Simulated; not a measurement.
CsPH2O4 (P2₁, No. 4; start mp-1188121) was calculated with G0W0@PBEsol (hard PAW, contour deformation).

The cell is the one relaxed with PBEsol. Conventional cell: a = 4.8886 Å, b = 6.2801 Å, c = 7.8491 Å, α = 90.00°, β = 105.27°, γ = 90.00°.

The quasiparticle gap at Γ at a fixed k mesh 2×2×2:

```json
[
 {"response cutoff": "140 eV, 1606 empty bands", "value (eV)": "8.237"},
 {"response cutoff": "175 eV, 2245 empty bands", "value (eV)": "8.327"},
 {"response cutoff": "210 eV, 2951 empty bands", "value (eV)": "8.390"},
 {"response cutoff": "280 eV, 4544 empty bands", "value (eV)": "8.469"}
]
```

**Question.** Taking the value to converge with the response cutoff E as E^(−3/2), extrapolate from the last two rows.

**Answer.** With y = y∞ + c/w and weights w = 3043 and 4685 for the last two rows, y∞ = (w2 y2 − w1 y1)/(w2 − w1) = (4685 × 8.469 − 3043 × 8.390)/1642 = 8.615 eV, which lies 0.146 beyond the last row. Successive pairs of rows give 8.554, 8.590, 8.615. The limit also hangs on the law assumed, so its last digits aren't firm.

The other settings are not extrapolated, so this is the limit in one setting alone.

The smallest gap on this mesh is indirect, 8.34 eV at the 280 eV response cutoff, from a valence-band top away from Γ to the conduction-band bottom at Γ.

Spin–orbit coupling is not included.

A start named mp-… is a Materials Project structure, which can be a computed phase never made.

The program is a code for electronic structure.
